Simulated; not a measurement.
Consider the following.

```
CELL_PARAMETERS angstrom
      4.04947     0.00000     0.00000
     -2.02474     3.50695     0.00000
      0.00000     0.00000     6.67594
ATOMIC_POSITIONS crystal
  Ga 0.66667 0.33333 0.99961
  Ga 0.33333 0.66667 0.49961
  As 0.66667 0.33333 0.62559
  As 0.33333 0.66667 0.12559
```

No spin polarisation.

All numbers come from DFT with PBE, PAW potentials and a 420 eV plane-wave cutoff, scalar-relativistic without spin-orbit coupling. Γ-centred 9×9×5 mesh, Fermi–Dirac width 0.05 eV.

Q: What is the computed band gap?

A: 0.17 eV.

Q: Estimate the valence-band top at Γ (three highest levels, from the VBM).

A: 0.00, 0.00, -0.18 eV.

Q: What gap character does the calculation give?

A: Direct at Γ.

Q: Predict the space group.

A: P6_3mc (No. 186).

Whether these cells are dynamically stable was not tested. The cell was made from GaN by this change: N → As; the result is a model cell, its experimental status unchecked. This is not the structure that GaAs has at room temperature and ambient pressure. A zero or small gap of GaAs can be the functional's error rather than a property of the material.
